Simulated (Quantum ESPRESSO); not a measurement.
Worked example: dielectric-response calculation of GaN (F-43m, 2 atoms in the cell) in Quantum ESPRESSO.

Computed with PBE, SSSP 1.1.2 efficiency (PBE) pseudopotentials (plane waves; Quantum ESPRESSO 7.5).

```xyz
2
Lattice="0.0000 2.2487 2.2487 2.2487 0.0000 2.2487 2.2487 2.2487 0.0000" Properties=species:S:1:pos:R:3 pbc="T T T"
Ga     0.0000     0.0000     0.0000
N      1.1243     1.1243     1.1243
```

Reference input (self-consistent single point, DFT, PBE, plane waves, SSSP 1.1.2 efficiency (PBE) pseudopotentials): ecutwfc = 70 Ry; ecutrho = 560 Ry; occupations = smearing; smearing = fermi-dirac; degauss = 0.00147 Ry; potentials = {Ga: Ga.pbe-dn-kjpaw_psl.1.0.0.UPF, N: N.pbe-n-radius_5.UPF}; K_POINTS = automatic 8 8 8 0 0 0; conv_thr = 1e-10 Ry; mixing_beta = 0.3. This run's input differs from it in these lines:

```diff
@@ -12,7 +12,6 @@
     ntyp = 2,
-    ecutwfc = 70,
-    ecutrho = 560,
-    occupations = 'smearing',
-    smearing = 'fermi-dirac',
-    degauss = 0.00147,
+    ecutwfc = 91,
+    ecutrho = 728,
+    occupations = 'fixed',
+    nbnd = 17,
 /
```

Step 2 (ph.x):

```fortran
phonons at the zone centre
&INPUTPH
    prefix = 'scf',
    outdir = './tmp/',
    tr2_ph = 1.0d-14,
    trans = .false.,
    epsil = .true.,
    zeu = .true.,
/
0.0 0.0 0.0
```

The program printed (abridged):

Output of step 1:

```
     Self-consistent Calculation

     iteration #  1     ecut=    91.00 Ry     beta= 0.30

     total energy              =    -298.02772085 Ry
     estimated scf accuracy    <       0.54422718 Ry

     iteration #  2     ecut=    91.00 Ry     beta= 0.30

     total energy              =    -298.11842648 Ry
     estimated scf accuracy    <       0.02136600 Ry

     iteration #  3     ecut=    91.00 Ry     beta= 0.30

     total energy              =    -298.18271117 Ry
     estimated scf accuracy    <       0.03304708 Ry

   [... 13 blocks of this kind left out ...]

     iteration # 17     ecut=    91.00 Ry     beta= 0.30

     total energy              =    -298.18385917 Ry
     estimated scf accuracy    <          1.4E-09 Ry

     iteration # 18     ecut=    91.00 Ry     beta= 0.30
     End of self-consistent calculation

     highest occupied, lowest unoccupied level (ev):     9.7607   11.5528

!    total energy              =    -298.18385917 Ry
     estimated scf accuracy    <          4.1E-11 Ry

     convergence has been achieved in  18 iterations

     Forces acting on atoms (cartesian axes, Ry/au):

     atom    1 type  1   force =     0.00000000    0.00000000    0.00000000
     atom    2 type  2   force =    -0.00000000   -0.00000000   -0.00000000

     Total force =     0.000000     Total SCF correction =     0.000000

          total   stress  (Ry/bohr**3)                   (kbar)     P=       61.81
   0.00042017  -0.00000000   0.00000000           61.81       -0.00        0.00
  -0.00000000   0.00042017   0.00000000           -0.00       61.81        0.00
   0.00000000  -0.00000000   0.00042017            0.00       -0.00       61.81

   JOB DONE.
```

Output of step 2:

```
     Reading xml data from directory:

     ./tmp/scf.save/
     file Ga.pbe-dn-kjpaw_psl.1.0.0.UPF: wavefunction(s)  4S renormalized

     G-vector sticks info
     --------------------
     sticks:   dense  smooth     PW     G-vecs:    dense   smooth      PW
     Sum        1813     913    271                50989    18053    2975

     Reading collected, re-writing distributed wavefunctions in ./tmp/

     Number and degeneracy of irreps per q-point
       N         xq(1)         xq(2)         xq(3)   N irreps
       1   0.000000000   0.000000000   0.000000000       2
        3   3

     Calculation of q =    0.0000000   0.0000000   0.0000000

     phonons at the zone centre

     bravais-lattice index     =            0
     lattice parameter (alat)  =       6.0096  a.u.
     unit-cell volume          =     153.4692 (a.u.)^3
     number of atoms/cell      =            2
     number of atomic types    =            2
     kinetic-energy cut-off    =      91.0000  Ry
     charge density cut-off    =     728.0000  Ry
     convergence threshold     =      1.0E-14
     beta                      =       0.7000
     number of iterations used =            4
     Exchange-correlation= PBE
                           (   1   4   3   4   0   0   0)

     crystal axes: (cart. coord. in units of alat)
               a(1) = (  0.0000  0.7071  0.7071 )
               a(2) = (  0.7071  0.0000  0.7071 )
               a(3) = (  0.7071  0.7071  0.0000 )

     reciprocal axes: (cart. coord. in units 2 pi/alat)
               b(1) = ( -0.7071  0.7071  0.7071 )
               b(2) = (  0.7071 -0.7071  0.7071 )
               b(3) = (  0.7071  0.7071 -0.7071 )

     Atoms inside the unit cell:

     Cartesian axes

     site n.  atom      mass           positions (alat units)
        1  Ga     69.7230   tau(    1) = (    0.00000    0.00000    0.00000  )
        2  N      14.0070   tau(    2) = (    0.35355    0.35355    0.35355  )

     25 Sym.Ops. (with q -> -q+G )

     G cutoff =  665.9819  (  50989 G-vectors)     FFT grid: ( 54, 54, 54)
     number of k points=    29
                       cart. coord. in units 2pi/alat
        k(    1) = (   0.0000000   0.0000000   0.0000000), wk =   0.0039062
        k(    2) = (   0.0883883   0.0883883  -0.0883883), wk =   0.0312500
        k(    3) = (   0.1767767   0.1767767  -0.1767767), wk =   0.0312500
   [... 26 lines left out ...]

     ./Ga.pbe-dn-kjpaw_psl.1.0.0.UPF
     Pseudo is Projector augmented-wave + core cor, Zval = 13.0
     Shape of augmentation charge: PSQ
     Using radial grid of 1205 points,  6 beta functions with:
     Q(r) pseudized with 0 coefficients

     ./N.pbe-n-radius_5.UPF
     Pseudo is Ultrasoft + core correction, Zval =  5.0
     Using radial grid of 1085 points,  4 beta functions with:
     Q(r) pseudized with 0 coefficients

     Mode symmetry, T_d (-43m)  point group:

     Electric field:
     Dielectric constant
     Born effective charges as d Force / d E

     Atomic displacements:
     There are    2 irreducible representations

     Representation     1      3 modes -  To be done

     Representation     2      3 modes -  To be done

     Electric Fields Calculation

      iter #   1   av.it.:   8.7
      thresh= 1.000E-02 alpha_mix =  0.700 |ddv_scf|^2 =  9.669E-09

      iter #   2   av.it.:  20.9
      thresh= 9.833E-06 alpha_mix =  0.700 |ddv_scf|^2 =  5.165E-10

   [... 4 blocks of this kind left out ...]

      iter #   7   av.it.:  27.8
      thresh= 1.573E-08 alpha_mix =  0.700 |ddv_scf|^2 =  2.840E-15

     End of electric fields calculation

          Dielectric constant in cartesian axis

          (       6.065518682       0.000000000       0.000000000 )
          (       0.000000000       6.065518682       0.000000000 )
          (       0.000000000       0.000000000       6.065518682 )

          Effective charges (d Force / dE) in cartesian axis without acoustic sum rule applied (asr)

           atom    1  Ga    Mean Z*:        2.67166
      Ex  (        2.67166       -0.00000       -0.00000 )
      Ey  (       -0.00000        2.67166       -0.00000 )
      Ez  (       -0.00000       -0.00000        2.67166 )
           atom    2  N     Mean Z*:       -2.68685
      Ex  (       -2.68685       -0.00000       -0.00000 )
      Ey  (       -0.00000       -2.68685       -0.00000 )
      Ez  (       -0.00000       -0.00000       -2.68685 )

          Effective charges Sum: Mean:       -0.01519
             -0.01519       -0.00000       -0.00000
             -0.00000       -0.01519       -0.00000
             -0.00000       -0.00000       -0.01519

          Effective charges (d Force / dE) in cartesian axis with asr applied:
           atom    1  Ga    Mean Z*:        2.67926
      E*x (        2.67926        0.00000       -0.00000 )
      E*y (        0.00000        2.67926       -0.00000 )
      E*z (       -0.00000       -0.00000        2.67926 )
           atom    2  N     Mean Z*:       -2.67926
      E*x (       -2.67926       -0.00000        0.00000 )
      E*y (       -0.00000       -2.67926        0.00000 )
      E*z (        0.00000        0.00000       -2.67926 )
   JOB DONE.
```

The run converged in 18 iterations. 

Summary of the result:
Free energy E − TS: -4056.9981 eV
Top of the valence band (on the code's own zero): 9.76 eV
Gap on the k-point mesh: 1.79 eV
Pressure: 6.18 GPa
ε∞ at this k-point mesh, which may be far from converged in small-gap cells (xx, yy, zz): 6.07, 6.07, 6.07
Born charges at this mesh (mean of the diagonal, e): Ga 2.68, N -2.68

The starting cell has typed, rounded lattice constants, without a prior relaxation at this level. Its lattice was rescaled by up to half a per cent.
